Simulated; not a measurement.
Consider the following.

```yaml
crystal:
  lattice:
    - [0.00000, 2.81676, 2.81676]
    - [2.81676, 0.00000, 2.81676]
    - [2.81676, 2.81676, 0.00000]
  atoms:
    - { symbol: Se, position: [0.75000, 0.75000, 0.75000] }
    - { symbol: Zn, position: [0.00000, 0.00000, 0.00000] }
```

A single point on ZnSe, its geometry relaxed with PBEsol.

The values are results of PBEsol, PAW, 420 eV (with spin-orbit coupling), not measurements. Settings: 10×10×10 k-points, 0.05 eV Fermi–Dirac smearing.

### Question
What gap character does the calculation give?

### Answer
Direct at Γ.

Single points use the geometry relaxed with PBEsol. Stability against distortions was not tested. The cell is ZnSe in the zinc blende structure (space group F-43m, No. 216).
